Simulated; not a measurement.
Reference: Pb (Fm-3m), PBEsol, DFPT electron-phonon coupling, linearised Boltzmann equation (plane waves, PAW, scalar-relativistic); axes and stresses refer to this cell.

```
CELL_PARAMETERS angstrom
      0.00000     2.47107     2.47107
      2.47107     0.00000     2.47107
      2.47107     2.47107     0.00000
ATOMIC_POSITIONS crystal
  Pb 0.00000 0.00000 0.00000
```

The Tc at μ* = 0.13 comes out as 4.5 K, the resistivity at 300 K is 11.5 μΩ·cm and the logarithmic mean phonon energy comes out as 5.4 meV.

**Question.** Change: functional LDA. What happens to Tc at μ* = 0.13, resistivity at 300 K, logarithmic mean phonon energy?

**Answer.** Tc at μ* = 0.13 goes up to 4.7 K; resistivity at 300 K moves little, to 11.2 μΩ·cm; logarithmic mean phonon energy moves little, to 5.5 meV.

**Question.** Change: hydrostatic pressure 10 GPa. What happens to Tc at μ* = 0.13, resistivity at 300 K, logarithmic mean phonon energy?

**Answer.** Tc at μ* = 0.13 shrinks to 1.90 K; resistivity at 300 K falls to 5.4 μΩ·cm; logarithmic mean phonon energy grows to 7.2 meV.

**Question.** Change: hydrostatic pressure 2 GPa. What happens to Tc at μ* = 0.13, resistivity at 300 K, logarithmic mean phonon energy?

**Answer.** Tc at μ* = 0.13 decreases to 3.8 K; resistivity at 300 K decreases to 9.3 μΩ·cm; logarithmic mean phonon energy goes up to 5.9 meV.

**Question.** Change: hydrostatic pressure 5 GPa. What happens to Tc at μ* = 0.13, resistivity at 300 K, logarithmic mean phonon energy?

**Answer.** Tc at μ* = 0.13 decreases to 2.9 K; resistivity at 300 K shrinks to 7.2 μΩ·cm; logarithmic mean phonon energy increases to 6.5 meV.

Metals; harmonic phonons alone scatter; means over directions. Tc is from the anisotropic Migdal-Eliashberg equations; μ* is a chosen number, and for metals of groups 4 to 10 Tc can lie well above the measured one. Halving the electron mesh moves these values by up to 3 %; q meshes are mostly untested. Some of the runs warned that the eigensolver left states short of its tolerance. Spin-orbit coupling is left out unless a row names it. Stresses and pressures are the targets of the relaxation.  The structure type is held under load, also where the real crystal would transform.
